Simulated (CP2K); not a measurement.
Band structure of a sheet of TaS2 (3 atoms in the cell).

```yaml
crystal:
  lattice:
    - [3.59287, 0.00000, 0.00000]
    - [-1.79644, 3.11152, 0.00000]
    - [0.00000, 0.00000, 16.92031]
  atoms:
    - { symbol: Ta, position: [0.00000, 0.00000, 0.50000] }
    - { symbol: S, position: [0.33333, 0.66667, 0.58630] }
    - { symbol: S, position: [0.66667, 0.33333, 0.41370] }
```

Method of the run: CP2K 2026.2 with PBE, GPW, DZVP-MOLOPT-SR-GTH basis, GTH-PBE potentials (GTH_POTENTIALS).

Settings: CUTOFF = 500 Ry; REL_CUTOFF = 60 Ry; SMEAR/METHOD = FERMI_DIRAC; ELECTRONIC_TEMPERATURE = 580.23 K; KPOINTS/SCHEME = MONKHORST-PACK 6 6 1; GAMMA_CENTERED = T; XC_FUNCTIONAL = PBE; Ta/BASIS_SET = DZVP-MOLOPT-SR-GTH; Ta/POTENTIAL = GTH-PBE-q13; S/BASIS_SET = DZVP-MOLOPT-SR-GTH; S/POTENTIAL = GTH-PBE-q6; METHOD = GPW; EPS_DEFAULT = 1e-11; EXTRAPOLATION = USE_GUESS.

The starting cell was generated: these elements placed on a structure prototype, without a prior relaxation; it need not be a known phase or ordering of this composition. Its lattice was rescaled in the plane by a random factor within 2.5 % of one. Spin-orbit coupling is off. Spin polarisation is off; with an odd number of electrons in the cell that forces a metal, and a magnetic state may lie lower. Values carry the incompleteness of an atom-centred basis.

Levels in eV from the Fermi level, bands 10 to 15:
```json
[
 {"point": "Γ", "10": "-2.32", "11": "-1.39", "12": "-1.39", "13": "-0.23", "14": "-0.23", "15": "0.74"},
 {"point": "M", "10": "-3.95", "11": "-2.78", "12": "-2.50", "13": "-0.77", "14": "1.48", "15": "1.76"},
 {"point": "K", "10": "-3.47", "11": "-3.47", "12": "-3.31", "13": "0.59", "14": "1.37", "15": "1.37"}
]
```

Bands cross the Fermi level along this path, so the cell is metallic at this level.

Higher empty bands are left out: an atom-centred basis made for the valence describes them poorly.
